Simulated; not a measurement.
Structure of liquid or glassy (it is in mid-quench) Si$_{24}$C$_{40}$ (periodic cell): The frame is taken from the quench, at a set temperature of 2537 K (mean kinetic temperature of the ramp that ends there 3146 K), run with the CHGNet potential and a short-range wall. The volume is set by the preparation, not predicted. It is a model cell: composition and starting density were chosen by hand, and all elements were melted together. Levels lie close to the Fermi energy in this frame, and no moments were tried. The stretch lasted under a few ps.

```xyz
64
Lattice="8.8369 0.0000 0.0000 0.0000 8.8369 0.0000 0.0000 0.0000 8.8369" Properties=species:S:1:pos:R:3 pbc="T T T"
Si     5.9985     6.7283     8.5431
Si     5.1206     3.6455     5.9022
Si     8.0712     7.1309     6.0403
Si     7.7515     5.2229     1.9497
Si     8.1690     8.5603     1.7253
Si     6.8446     2.4563     3.0626
Si     8.5693     4.9349     4.8072
Si     1.4692     7.9289     4.3914
Si     3.3522     6.1287     0.3742
Si     1.4932     3.3235     3.8084
Si     4.8560     2.3914     0.5999
Si     1.6414     6.6779     2.8276
Si     5.7129     6.7235     6.4221
Si     5.7312     4.4567     0.1740
Si     7.4744     1.7799     5.5764
Si     7.1501     8.7283     4.3239
Si     1.2701     1.0185     2.0594
Si     7.1784     6.5388     3.8071
Si     4.7860     4.1940     2.7683
Si     1.6548     4.9818     1.2722
Si     4.0036     6.9849     3.1152
Si     1.2316     8.7309     8.3370
Si     8.7249     5.0396     8.4027
Si     5.4066     8.4454     1.2596
C      3.1318     3.2374     0.9974
C      5.5256     5.8580     2.5452
C      0.9982     6.2566     6.0645
C      1.0829     6.3349     7.4240
C      3.9480     0.7301     0.6886
C      4.8590     8.4358     5.8754
C      7.0740     0.2619     8.5178
C      1.4607     2.0926     6.8680
C      0.0040     7.4668     7.5919
C      5.3334     0.1416     3.0774
C      5.9289     3.4422     1.7419
C      1.9398     2.7833     0.6045
C      8.7044     8.5845     4.8467
C      6.7931     2.6634     7.7664
C      2.4336     8.1815     7.0872
C      1.9856     1.9288     5.3862
C      2.8855     3.9597     2.2688
C      2.1571     5.1274     4.4051
C      8.4036     3.7413     6.2833
C      7.0071     5.8457     5.3758
C      5.0319     6.6346     1.3603
C      2.9606     6.6916     7.5143
C      6.7431     1.1744     7.5400
C      8.3933     3.6040     3.3178
C      4.6254     5.3004     6.2869
C      6.0598     2.6832     4.5770
C      2.0622     5.5495     5.5798
C      8.0729     3.5838     7.5834
C      7.1109     5.4089     0.3119
C      1.5866     2.2262     8.1246
C      2.4106     0.4308     5.2283
C      2.5311     0.1809     1.0594
C      3.4147     8.7703     6.3614
C      6.6029     0.5295     2.3546
C      2.1963     7.4921     1.1358
C      8.5546     7.0030     2.9434
C      7.7082     7.8194     8.7598
C      5.4913     3.2162     7.8671
C      3.2486     5.7281     6.2781
C      5.4025     8.7275     4.6418
```

These are PBE, scalar-relativistic without spin-orbit coupling (plane waves to 420 eV, PAW) values and carry that method's errors. Sampling: one k-point at (1/4, 1/4, 1/4); Fermi-Dirac width 0.1 eV; no spin polarisation. One k-point is coarse where levels lie close to the Fermi energy, as here: forces can move by some tenths of an eV/Å on a denser mesh.

Q: What static pressure (without the ions' kinetic part) does the frame have on this sampling and cutoff?

A: 111.5 kbar

Q: Predict the force on each atom.

A: 
| atom | Fx | Fy | Fz |
|---|---|---|---|
| Si1 | 2.24 | 1.46 | 1.85 |
| Si2 | 0.43 | -2.15 | -1.09 |
| Si3 | 1.83 | 2.43 | -1.02 |
| Si4 | 1.48 | -0.93 | 2.08 |
| Si5 | 0.49 | -2.07 | -0.60 |
| Si6 | 1.61 | 0.53 | -2.54 |
| Si7 | 1.07 | -3.27 | 1.21 |
| Si8 | -0.10 | 4.65 | 4.28 |
| Si9 | 0.42 | 1.27 | 0.19 |
| Si10 | 1.39 | -0.37 | -0.75 |
| Si11 | -3.86 | -1.95 | -0.17 |
| Si12 | -0.55 | -2.85 | -2.80 |
| Si13 | -1.30 | 1.43 | -1.60 |
| Si14 | -2.28 | 0.72 | 1.53 |
| Si15 | 0.71 | 1.70 | 1.74 |
| Si16 | -2.55 | 1.49 | -2.72 |
| Si17 | 0.11 | 2.55 | 0.64 |
| Si18 | -5.66 | -0.30 | -2.30 |
| Si19 | -3.43 | 1.12 | 2.80 |
| Si20 | -0.46 | -2.65 | -0.32 |
| Si21 | 1.63 | 0.84 | 0.46 |
| Si22 | 0.97 | 0.65 | 0.28 |
| Si23 | 1.54 | -0.02 | 0.51 |
| Si24 | -2.54 | 2.67 | -1.41 |
| C25 | 1.62 | -0.29 | 1.46 |
| C26 | 0.51 | 1.74 | 1.83 |
| C27 | -1.25 | -0.86 | -2.52 |
| C28 | -1.43 | 0.25 | 4.34 |
| C29 | -0.42 | -2.25 | 1.22 |
| C30 | -4.04 | -1.22 | 1.12 |
| C31 | -0.93 | 0.45 | -1.98 |
| C32 | 2.90 | 0.17 | -3.17 |
| C33 | -1.06 | 1.39 | 5.09 |
| C34 | -1.89 | -0.90 | 3.24 |
| C35 | 0.30 | -3.95 | -2.05 |
| C36 | -4.21 | -1.69 | -3.26 |
| C37 | 1.94 | 0.33 | 2.12 |
| C38 | 1.84 | -1.91 | -0.43 |
| C39 | 4.20 | -2.13 | 1.44 |
| C40 | -1.23 | -1.63 | 2.40 |
| C41 | 2.24 | -1.92 | 1.39 |
| C42 | -2.11 | -4.68 | -9.98 |
| C43 | -0.91 | -2.41 | -1.27 |
| C44 | 0.19 | -0.51 | 0.67 |
| C45 | -0.64 | 0.19 | 0.71 |
| C46 | -3.06 | -0.14 | -2.46 |
| C47 | 3.09 | 1.32 | 0.43 |
| C48 | 0.62 | 0.99 | -0.66 |
| C49 | -4.08 | 0.31 | -1.45 |
| C50 | -2.82 | 1.48 | 3.59 |
| C51 | 2.61 | 2.22 | 5.20 |
| C52 | -0.69 | -1.37 | -1.32 |
| C53 | 2.98 | 1.88 | -1.03 |
| C54 | 0.89 | -0.12 | 0.66 |
| C55 | 1.49 | 3.88 | 1.96 |
| C56 | 3.35 | -0.61 | -1.28 |
| C57 | 1.66 | 0.74 | -4.74 |
| C58 | 1.41 | 1.05 | 3.48 |
| C59 | 0.27 | 1.96 | -0.07 |
| C60 | 1.53 | -0.93 | -4.10 |
| C61 | 0.48 | 1.52 | -0.30 |
| C62 | -0.65 | -1.97 | -3.00 |
| C63 | 2.21 | 1.63 | 4.64 |
| C64 | -0.11 | 0.99 | -2.14 |
(forces in eV/Å)
